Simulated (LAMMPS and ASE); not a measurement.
Interatomic potentials scored against PBE on 6 thermal frames of Ge (diamond structure), 64 atoms, from CHGNet MD at 300 K and 0 GPa (started from the crystal, far below its melting point).

Reference: DFT, PBE, plane waves, the unnamed code's soft norm-conserving pseudopotentials, run with the unnamed code at one k-point, whose own sampling error enters the misses (most for metals); rms force 0.65 eV/Å, static pressure 1.9 GPa, which carries the basis error of a finite cutoff. Potentials ran in LAMMPS and ASE. The frames were drawn by CHGNet 0.3.0, which favours it. The MPtrj networks were trained on PBE and PBE+U, and their training set holds relaxations of crystals, many of these compositions among them. Potentials trained on another functional, or fitted to measurement, also carry the gap between that and the reference.

- SNAP Ge_Zuo_JPCA2020.snap: classical MD, LAMMPS pair style snap, file Ge_Zuo_JPCA2020.snap
- SevenNet-l3i5: SevenNet-l3i5, trained on MPtrj
- Ge.tersoff: classical MD, LAMMPS pair style tersoff, file Ge.tersoff
- fitted Lennard-Jones: Lennard-Jones 12-6 pair potential, with sigma and epsilon fitted to these very forces
- CHGNet r2SCAN: CHGNet transfer-learned on r2SCAN data
- CHGNet 0.3.0: CHGNet 0.3.0, trained on MPtrj (PBE and PBE+U)
- SevenNet-0: SevenNet-0, trained on MPtrj
- SiCGe.tersoff-Si(D)-Ge: classical MD, LAMMPS pair style tersoff, file SiCGe.tersoff (SiCGe.tersoff-Si(D)-Ge)
- SNAP Ge_Zuo_JPCA2020.quadratic.snap: classical MD, LAMMPS pair style snap, file Ge_Zuo_JPCA2020.quadratic.snap

```csv
potential,force RMSE (eV/Å),RMSE over rms force,force correlation,relative energy RMSE (meV/atom),static pressure miss (GPa)
SevenNet-l3i5,0.12,0.19,0.98,2.2,-2.8
SNAP Ge_Zuo_JPCA2020.snap,0.20,0.30,0.96,2.2,-1.0
SevenNet-0,0.21,0.32,0.98,2.8,-2.6
SNAP Ge_Zuo_JPCA2020.quadratic.snap,0.22,0.34,0.98,1.6,-0.4
fitted Lennard-Jones,0.33,0.50,0.87,4.5,-20.1
CHGNet 0.3.0,0.35,0.53,0.96,3.8,-2.2
Ge.tersoff,0.38,0.58,0.95,6.3,-9.0
SiCGe.tersoff-Si(D)-Ge,0.44,0.67,0.94,7.4,-5.4
CHGNet r2SCAN,0.48,0.74,0.86,3.1,-4.5
```

Caution: the potential Ge.tersoff is fitted to germanene, a single layer, and not to bulk or liquid Ge.
